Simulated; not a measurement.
## Response to strain in ZnS

Start from ZnS in the zinc blende structure (space group F-43m, No. 216).

```
CELL_PARAMETERS angstrom
      0.00000     2.69455     2.69455
      2.69455     0.00000     2.69455
      2.69455     2.69455     0.00000
ATOMIC_POSITIONS crystal
  Zn 0.00000 0.00000 0.00000
  S  0.25000 0.25000 0.25000
```

Cartesian axes are those of the cell as printed.

Strains are applied to the cell and any free atomic positions relax; under biaxial strain the out-of-plane vector relaxes too.

All numbers come from DFT with r2SCAN, PAW potentials and a 500 eV plane-wave cutoff, no spin-orbit coupling.

Candidates:
(a) biaxial strain −0.83 %, plane normal [111], relaxed out of plane
(b) biaxial strain −0.42 %, plane normal [111], relaxed out of plane
(c) biaxial strain −1.25 %, plane normal [111], relaxed out of plane
(d) biaxial strain −2.08 %, plane normal [111], relaxed out of plane
(e) biaxial strain −2.50 %, plane normal [111], relaxed out of plane

Notes on the quantities. energy relative to the base: free energy F.

**Question.** Order them by energy relative to the base, lowest first, and estimate each energy in meV/atom.

**Answer.** (b) biaxial strain −0.42 %, plane normal [111], relaxed out of plane (+0.4 meV/atom), (a) biaxial strain −0.83 %, plane normal [111], relaxed out of plane (+1.4 meV/atom), (c) biaxial strain −1.25 %, plane normal [111], relaxed out of plane (+3.2 meV/atom), (d) biaxial strain −2.08 %, plane normal [111], relaxed out of plane (+8.9 meV/atom), (e) biaxial strain −2.50 %, plane normal [111], relaxed out of plane (+13 meV/atom)

Whether these cells are dynamically stable was not tested.
